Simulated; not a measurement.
# The (001) surface of tetragonal MoSi2 in its 1x1 cell (cut with top plane Si, bottom plane Si), outermost plane spacing 1.30 Å in the ideal cut

These are PBE (plane waves to 420 eV, PAW) values and carry that method's errors.

Set-up: 21 atoms, Mo7Si14, 26.2 Å thick at the start; mesh 12x12x1; 0.1 eV smearing; dipole correction on; all atoms relaxed; held to the start's symmetry, so lower structures may exist; no spin, no spin-orbit, no U.

```yaml
surface energy (mean of both faces): 2.32 J/m^2
surface_energy_before_relaxation: 2.37 J/m²
work_function_of_the_top_face: 4.46 eV
energy_released_by_relaxation: 0.055 eV
cost: about 4 core-minutes (a rough figure)
```
